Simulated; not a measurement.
## Worked sum: surface energy of the TiN(100) slab, the mean of its two faces

Subject: the surface energy of the TiN(100) slab, the mean of its two faces. Reaction: 7 TiN (rock salt) → cell A.

A: a slab of TiN (rock salt, Fm-3m) cut along (100), 14 atoms, square cell of 3.00 Å (9.0 Å²), symmetry P4/mmm, 12.9 Å thick under 16 Å of vacuum, in-plane vectors held at the crystal's; planes from bottom to top: TiN × 7; all atoms within 0.5 Å of the crystal's sites, so no reconstruction; partly filled levels (a metallic host or states in the gap) with PBE; spin state with PBE: no moments.

The program with PAW potentials; structures come from PBE relaxations, nuclei static, no net charge. The program runs with its default PAW set. Other levels take these structures. The lattices are those relaxed with PBE, so at other levels the solids can be strained, which adds to the spread. A dispersion term (D3(BJ), or D4 for r2SCAN) was computed beside these levels and is taken off wherever the name lacks it.

Total energies of the cells in eV, at zero smearing width. They compare only within one column; the weights balance every element. The k-meshes are 10×10×1 for the slab and 3×3×3 for the 64-atom crystal cell. The latter is coarse for a metal: with PBE, a 14×14×14 mesh on the two-atom cell puts the crystal lower, at -2887.1053 eV per TiN, so the PBE surface energy below is somewhat too low, and the absolute values are rough.

| cell | atoms | weight | PBE | RPBE |
|---|---|---|---|---|
| A: TiN(100) slab | 14 | +1 | -20208.33700 | -20248.69901 |
| TiN (rock salt) | 64 | −7/32 | -92386.87081 | -92570.05994 |

PBE: (-20208.33700) − 7/32 × (-92386.87081) = 1.2910 eV; dividing by 2 × 9.019 Å² and converting at 16.022 J/m² per eV/Å² gives 1.15 J/m².

RPBE: (-20248.69901) − 7/32 × (-92570.05994) = 1.0016 eV; dividing by 2 × 9.019 Å² and converting at 16.022 J/m² per eV/Å² gives 0.89 J/m².
